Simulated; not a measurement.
Al (fcc), Σ5 (001) twist. One Zn atom replaces one Al atom in a bicrystal of 47 atoms (one solute to 41 Å² of one boundary, a high coverage); atoms relaxed, cell held. Energies count from the site farthest from both boundaries, which lies only 5.0 Å away; negative means that the solute is drawn to the site. The cell is neutral. k-points: Γ-centred 5×5×2 mesh; occupations: Fermi-Dirac, 0.10 eV; spin polarisation not allowed. No spin-orbit coupling.

Sites tried, by distance from the nearest boundary plane (Å): 0.67, 1.04, 1.05, 1.12.

Task: Does Zn segregate by the program with PBE, and with what energy at each site?

Result: 0.67 Å: -0.04 eV; 1.04 Å: -0.06 eV; 1.05 Å: -0.06 eV; 1.12 Å: -0.07 eV. The most favoured site tried binds it by 0.07 eV.
